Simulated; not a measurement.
# The (210) surface of zinc-blende AlAs in its 1x1 cell (cut with top plane As, bottom plane As), relaxed from an ideal cut (the real face may reconstruct), outermost plane spacing 0.64 Å in the ideal cut (one of several cuts of this face), with 1 As a cell over the bulk's ratio

Method: PBE (plane waves to 420 eV, PAW).

Model: 19-atom slab, Al9As10, 11.5 Å thick at the start, 5x4x1 mesh, Fermi-Dirac 0.025 eV, dipole correction, all atoms relaxed; no symmetry held; spin-polarised from one start with parallel moments (other orders not tried), ending with about 0.9 μB a cell, a value that depends on the mesh; orders that need a larger cell were not tried, no spin-orbit, no U. The slab shows no gap over 0.04 eV on its mesh.

```
Item                                                                                   Value
-------------------------------------------------------------------  -----------------------
work function of the top face                                                        4.89 eV
ionisation potential (bulk valence edge below the top vacuum level)                  5.24 eV
energy released by relaxation                                                        1.78 eV
cost                                                                 roughly 27 core-minutes
```
